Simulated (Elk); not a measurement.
# Short convergence ladders for CdTe (R3m, 2 atoms in the cell)

```
CELL_PARAMETERS angstrom
      0.00000     3.24972     3.24972
      3.24972     0.00000     3.24972
      3.24972     3.24972     0.00000
ATOMIC_POSITIONS crystal
  Cd 0.00444 0.00444 0.00444
  Te 0.25000 0.25000 0.25000
```

Base method: PBE, all-electron FP-LAPW, Elk's shipped species files, APW+lo basis with extra local orbitals run with Elk.

Base settings: xctype = 20; rgkmax = 7.5; stype = 3; swidth = 0.00183747 Ha; ngridk = 3 3 3; gmaxvr = 16 1/bohr; nxlo = 2; lorbcnd = true; rmtscf = 0.94; lmaxi = 2.

**The basis cutoff**

The second cell is the first with its lattice scaled by 0.98.

The mesh stays at the base's, so the ladder's end is converged at best in this setting alone.

Only quantities that move along the ladder and can be compared are tabulated.

| rgkmax | free energy less the last step's (meV/atom) | energy of the compressed cell less the first (meV/atom) | gap on the mesh (eV) |
|---|---|---|---|
| 4.44 | 6678.15 | -494.05 | 0.581 |
| 5.03 | 3760.62 | -94.11 | 0.552 |
| 5.56 | 2221.42 | 72.27 | 0.565 |
| 6.27 | 967.50 | 2.07 | 0.614 |
| 7.12 | 321.30 | 36.48 | 0.636 |
| 7.5 | 180.15 | 52.29 | 0.645 |
| 9.19 | 0.00 | 60.09 | 0.660 |

Coarsest rgkmax that holds the energy of the compressed cell less the first within 2 meV/atom: not settled: the last two steps still differ by 7.8 meV/atom, over half the tolerance, so the ladder does not show it.

Coarsest rgkmax that holds the free energy within 5 meV/atom: not settled: the last two steps still differ by 180 meV/atom, over half the tolerance, so the ladder does not show it.

Coarsest rgkmax that holds the gap on the mesh within 0.02 eV: not settled: the last two steps still differ by 0.016 eV, over half the tolerance, so the ladder does not show it.

**The setting lmaxapw**

The mesh stays at the base's, so the ladder's end is converged at best in this setting alone.

Only quantities that move along the ladder and can be compared are tabulated.

| lmaxapw | free energy less the last step's (meV/atom) |
|---|---|
| 6 | -16.59 |
| 7 | -6.59 |
| 9 | -0.35 |
| 10 | -0.05 |
| 12 | -0.02 |
| 14 | 0.00 |

Coarsest lmaxapw that holds the free energy within 1 meV/atom of the last step, with all finer ones: 9; the step before is off by 6.6 meV/atom.

On the base run: the starting cell has typed, rounded lattice constants, without a prior relaxation at this level. Its lattice was rescaled by up to half a per cent. One atom was moved a little off its site on purpose. Spin-orbit coupling is off. Values depend on the basis (sphere radii, cutoffs, local orbitals), which need not be converged.
